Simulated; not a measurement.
Start of a relaxation of a bare Os wire along [0001], 10 atoms a period:

```yaml
crystal:
  lattice:
    - [16.50000, 0.00000, 0.00000]
    - [0.00000, 16.00000, 0.00000]
    - [0.00000, 0.00000, 4.35000]
  atoms:
    - { symbol: Os, position: [0.33333, 0.50000, 0.00000] }
    - { symbol: Os, position: [0.41667, 0.35115, 0.00000] }
    - { symbol: Os, position: [0.41667, 0.45038, 0.50000] }
    - { symbol: Os, position: [0.41667, 0.64885, 0.00000] }
    - { symbol: Os, position: [0.50000, 0.50000, 0.00000] }
    - { symbol: Os, position: [0.50000, 0.59923, 0.50000] }
    - { symbol: Os, position: [0.58333, 0.35115, 0.00000] }
    - { symbol: Os, position: [0.58333, 0.45038, 0.50000] }
    - { symbol: Os, position: [0.58333, 0.64885, 0.00000] }
    - { symbol: Os, position: [0.66667, 0.50000, 0.00000] }
```

All values below come from PBE (plane waves to 420 eV, PAW). Mesh 1×1×14. No spin polarisation, so a magnetic state wasn't tested. It repeats along c; a and b span vacuum. An idealised model, cut from the bulk lattice. Values not marked SOC lack spin–orbit coupling. Fermi–Dirac width 0.05 eV. Atoms and the period are free.

### Question
What does it relax into, and how much energy is released?

### Answer
The free energy falls by 4.934 eV a period.

```yaml
crystal:
  lattice:
    - [16.50000, 0.00000, 0.00000]
    - [0.00000, 16.00000, 0.00000]
    - [0.00000, 0.00000, 4.02333]
  atoms:
    - { symbol: Os, position: [0.34203, 0.50982, 0.00000] }
    - { symbol: Os, position: [0.42926, 0.35401, 0.00000] }
    - { symbol: Os, position: [0.41256, 0.44793, 0.50000] }
    - { symbol: Os, position: [0.41277, 0.63617, 0.00000] }
    - { symbol: Os, position: [0.50000, 0.50000, 0.00000] }
    - { symbol: Os, position: [0.50000, 0.60413, 0.50000] }
    - { symbol: Os, position: [0.57074, 0.35401, 0.00000] }
    - { symbol: Os, position: [0.58744, 0.44793, 0.50000] }
    - { symbol: Os, position: [0.58723, 0.63617, 0.00000] }
    - { symbol: Os, position: [0.65797, 0.50982, 0.00000] }
```
